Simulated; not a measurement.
For ScGe₂ (model structure, started from the AlB2 type, P6/mmm, No. 191, 3 atoms in the cell), LDA (plane waves, PAW) gives:

```
Quantity                              Result
------------------------------  ------------
equilibrium lattice constant a       4.239 Å
c axis length                        3.520 Å
bulk modulus                        80.0 GPa
cohesive energy                 5.04 eV/atom
```

Task: What does r²SCAN (plane waves, PAW) give for the same quantities?

Result: 
- lattice constant a: 4.294 Å (goes up by 1.3 %)
- lattice parameter c: 3.627 Å (increases by 3.0 %)
- bulk modulus: 74.1 GPa (decreases by 7.4 %)
- cohesive energy: 4.19 eV/atom (shrinks by 0.85 eV/atom)

Changes are worked out from the printed values.

Unless a cell is named, each level is at its own relaxed cell (LDA 18.26, r²SCAN 19.31 Å³/atom).

The crystal itself was run without spin with LDA, r²SCAN; a magnetic state was not tried in these runs.

Caveats: the bulk modulus is −V dP/dV from two relaxed cells at ±2 % in volume (LDA, r²SCAN). The program's density-functional and Hartree–Fock values are scalar-relativistic unless marked +SOC, with PAW data made under PBE.

A model structure was made by putting elements into a prototype or built by hand; it is no filed structure, need not be a known phase, and can be a saddle point held by its symmetry.
